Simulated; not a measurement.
The reference is MoP (space group P-6m2, No. 187).

```cif
data_MoP
_chemical_formula_sum 'Mo1 P1'
_space_group_name_H-M_alt 'P 1'
_space_group_IT_number 1
_cell_length_a 3.20627
_cell_length_b 3.20627
_cell_length_c 3.17380
_cell_angle_alpha 90.000
_cell_angle_beta 90.000
_cell_angle_gamma 120.000
loop_
_space_group_symop_operation_xyz
  'x, y, z'
loop_
_atom_site_label
_atom_site_type_symbol
_atom_site_fract_x
_atom_site_fract_y
_atom_site_fract_z
_atom_site_occupancy
Mo1 Mo 0.00000 0.00000 0.00000 1
P1 P 0.66667 0.33333 0.50000 1
```

The other end (x = 1) is MoSb (space group P-6m2, No. 187; a hypothetical phase, not in the database extracts checked): 19.26 Å³/atom, gap zero; this end may not be an ambient phase.

The values are results of PBEsol (PAW; 420 eV plane waves; spin-orbit coupling left out), not measurements.

The change: Sb replaces 66.7 % of the P, ordered in a cell of 6 atoms (starting symmetry P-62m) and fully relaxed.

Starting cell:

```yaml
crystal:
  lattice:
    - [0.00000, 0.00000, -3.41152]
    - [-5.16964, -2.98469, 0.00000]
    - [0.00000, 5.96939, 0.00000]
  atoms:
    - { symbol: Mo, position: [0.00000, 0.00000, 0.00000] }
    - { symbol: Mo, position: [0.00000, 0.33333, 0.66667] }
    - { symbol: Mo, position: [0.00000, 0.66667, 0.33333] }
    - { symbol: Sb, position: [0.50000, 0.66667, 0.00000] }
    - { symbol: Sb, position: [0.50000, 0.00000, 0.66667] }
    - { symbol: P, position: [0.50000, 0.33333, 0.33333] }
```

Question: Predict the new mixing energy.

Answer: The mixing energy comes out as +0.02 eV/atom (to 0.01 eV only: unlike meshes or grids) (against an end that may be hypothetical).

Question: Predict the new mean first-shell distances.

Answer: The mean first-shell distances comes out as P–Mo 2.446 Å (end compound 2.438 Å), Sb–Mo 2.715 Å (end compound 2.710 Å).

Question: Estimate the effect on the deviation of the volume from the linear.

Answer: The deviation of the volume from the linear (Vegard-type) interpolation amounts to +0.2 %.

These are small ordered cells, not random alloys; other orderings at the same x differ. Stability against distortions was not tested. All final runs are without spin polarisation. An odd electron count without spin: Mo3Sb2P, MoP and MoSb.
